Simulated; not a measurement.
The parent structure is InP in the zinc blende structure (space group F-43m, No. 216; a = 5.960 Å).

Structures relaxed with PBE (PAW, spin-orbit coupling left out).

Base:

Simulated powder pattern, Co Kα, λ = 1.79026 Å (kinematic, ideal powder, no thermal factors, no anomalous dispersion; the 14 strongest lines at most, above 2 %, up to 2θ = 90°):

| 2θ (°) | I/Imax (%) | hkl |
|---|---|---|
| 30.16 | 100 | (111) |
| 34.96 | 25 | (200) |
| 50.28 | 54 | (220) |
| 59.76 | 44 | (311) |
| 62.71 | 6.6 | (222) |
| 73.86 | 8.7 | (400) |
| 81.80 | 18 | (331) |
| 84.40 | 8.7 | (420) |

Now apply this change: Ga replaces 66.7 % of the In, ordered in a cell of 6 atoms (starting symmetry I-4m2) and fully relaxed.

Starting cell:

```xyz
6
Lattice="0.0000 -2.8327 -2.8327 0.0000 -2.8327 2.8327 -8.4980 2.8327 0.0000" Properties=species:S:1:pos:R:3 pbc="T T T"
P     -4.2490    -1.4163     1.4163
P     -1.4163    -1.4163    -1.4163
P     -7.0816    -1.4163    -1.4163
Ga     0.0000     0.0000     0.0000
Ga    -5.6653     0.0000     0.0000
In    -2.8327    -2.8327     0.0000
```

After the change:

Simulated powder pattern, Co Kα, λ = 1.79026 Å (kinematic, ideal powder, no thermal factors, no anomalous dispersion; the 14 strongest lines at most, above 2 %, up to 2θ = 90°):

| 2θ (°) | I/Imax (%) | hkl |
|---|---|---|
| 12.04 | 2.6 | (002) |
| 26.64 | 4.4 | (101) |
| 31.81 | 100 | (103) |
| 36.68 | 6.5 | (006) |
| 37.00 | 12 | (110) |
| 53.09 | 37 | (116) |
| 53.33 | 19 | (200) |
| 63.01 | 14 | (109) |
| 63.45 | 28 | (213) |
| 66.47 | 4.9 | (206) |
| 78.00 | 2.8 | (0 0 12) |
| 78.79 | 6.1 | (220) |
| 87.07 | 11 | (219) |
| 87.46 | 5.9 | (303) |

The indices refer to each structure's own conventional cell; one index is shown for lines that coincide. The space group is now I-4m2 (No. 119).

Each cell is one ordered arrangement of few atoms, which overstates ordering effects compared with a random alloy. Whether these cells are dynamically stable was not tested.
